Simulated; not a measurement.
Start of a relaxation of (AlN)4/(ZnO)2 wurtzite (11-20) superlattice on ZnO:

```yaml
crystal:
  lattice:
    - [5.68024, 0.00000, 0.00000]
    - [0.00000, 5.29381, 0.00000]
    - [0.00000, 0.00000, 9.28168]
  atoms:
    - { symbol: Al, position: [0.00000, 0.00000, 0.00000] }
    - { symbol: N, position: [0.00000, 0.37600, 0.00000] }
    - { symbol: Al, position: [0.66667, 0.50000, 0.00000] }
    - { symbol: N, position: [0.66667, 0.87600, 0.00000] }
    - { symbol: Al, position: [0.50000, 0.00000, 0.16167] }
    - { symbol: N, position: [0.50000, 0.37600, 0.16167] }
    - { symbol: Al, position: [0.16667, 0.50000, 0.16167] }
    - { symbol: N, position: [0.16667, 0.87600, 0.16167] }
    - { symbol: Al, position: [0.00000, 0.00000, 0.32333] }
    - { symbol: N, position: [0.00000, 0.37600, 0.32333] }
    - { symbol: Al, position: [0.66667, 0.50000, 0.32333] }
    - { symbol: N, position: [0.66667, 0.87600, 0.32333] }
    - { symbol: Al, position: [0.50000, 0.00000, 0.48500] }
    - { symbol: N, position: [0.50000, 0.37600, 0.48500] }
    - { symbol: Al, position: [0.16667, 0.50000, 0.48500] }
    - { symbol: N, position: [0.16667, 0.87600, 0.48500] }
    - { symbol: Zn, position: [0.00000, 0.00000, 0.65417] }
    - { symbol: O, position: [0.00000, 0.37600, 0.65417] }
    - { symbol: Zn, position: [0.66667, 0.50000, 0.65417] }
    - { symbol: O, position: [0.66667, 0.87600, 0.65417] }
    - { symbol: Zn, position: [0.50000, 0.00000, 0.83083] }
    - { symbol: O, position: [0.50000, 0.37600, 0.83083] }
    - { symbol: Zn, position: [0.16667, 0.50000, 0.83083] }
    - { symbol: O, position: [0.16667, 0.87600, 0.83083] }
```

The numbers are results of PBE (plane waves to 420 eV, PAW), not measurements. Spin–orbit coupling is left out. Its k-point mesh 4×5×3, Fermi–Dirac width 0.01 eV.

Held fixed: cell quantities a, b, angles; free forces relaxed under 0.02 eV/Å.

**Question.** What does it relax into, and how much energy is released?

**Answer.** The energy falls by 1.029 eV, and the end has space group Pca2_1, which the start had and the run cannot lower.

```yaml
crystal:
  lattice:
    - [5.68024, 0.00000, 0.00000]
    - [0.00000, 5.29381, 0.00000]
    - [0.00000, 0.00000, 9.33341]
  atoms:
    - { symbol: Al, position: [0.99450, 0.00060, 0.00000] }
    - { symbol: N, position: [0.98479, 0.36440, 0.00361] }
    - { symbol: Al, position: [0.67217, 0.50060, 0.00000] }
    - { symbol: N, position: [0.68188, 0.86440, 0.00361] }
    - { symbol: Al, position: [0.50043, 0.99324, 0.16073] }
    - { symbol: N, position: [0.49238, 0.36906, 0.15830] }
    - { symbol: Al, position: [0.16624, 0.49324, 0.16073] }
    - { symbol: N, position: [0.17429, 0.86906, 0.15830] }
    - { symbol: Al, position: [0.00043, 0.99324, 0.32427] }
    - { symbol: N, position: [0.99238, 0.36906, 0.32670] }
    - { symbol: Al, position: [0.66624, 0.49324, 0.32427] }
    - { symbol: N, position: [0.67429, 0.86906, 0.32670] }
    - { symbol: Al, position: [0.49450, 0.00060, 0.48500] }
    - { symbol: N, position: [0.48479, 0.36440, 0.48140] }
    - { symbol: Al, position: [0.17217, 0.50060, 0.48500] }
    - { symbol: N, position: [0.18188, 0.86440, 0.48140] }
    - { symbol: Zn, position: [0.00586, 0.00094, 0.64793] }
    - { symbol: O, position: [0.01481, 0.39977, 0.64767] }
    - { symbol: Zn, position: [0.66080, 0.50094, 0.64793] }
    - { symbol: O, position: [0.65185, 0.89977, 0.64767] }
    - { symbol: Zn, position: [0.50586, 0.00094, 0.83707] }
    - { symbol: O, position: [0.51481, 0.39977, 0.83733] }
    - { symbol: Zn, position: [0.16080, 0.50094, 0.83707] }
    - { symbol: O, position: [0.15185, 0.89977, 0.83733] }
```
